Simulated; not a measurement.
Start from Ag in the fcc (Cu type) structure (space group Fm-3m, No. 225; relaxed with 0.1 eV smearing).

```
CELL_PARAMETERS angstrom
      0.00000     2.05214     2.05214
      2.05214     0.00000     2.05214
      2.05214     2.05214     0.00000
ATOMIC_POSITIONS crystal
  Ag 0.00000 0.00000 0.00000
```

Cartesian axes are those of the cell as printed.

Method: r2SCAN, PAW, cutoff 500 eV, scalar-relativistic without spin-orbit coupling.

Strains are applied to the cell and any free atomic positions relax.

One change was made to it. Results:

| quantity | base | after |
|---|---|---|
| energy relative to the base (free energy F) | 0 meV/atom | +0.3 meV/atom |
| pressure (mean of the normal stresses, compression positive) | 0.0 GPa | 0.0 GPa |
| shortest interatomic distance | 2.902 Å | 2.886 Å |

**Question.** Which of these changes matches the shifts?
(A) tensor shear ε_xy = +1.71 %
(B) tensor shear ε_xy = +0.57 %
(C) tensor shear ε_xy = +0.86 %

**Answer.** B, tensor shear ε_xy = +0.57 %. For comparison, the shortest interatomic distance in the other runs: tensor shear ε_xy = +0.86 % gives 2.877 Å; tensor shear ε_xy = +1.71 % gives 2.853 Å.

Stability against distortions was not tested.
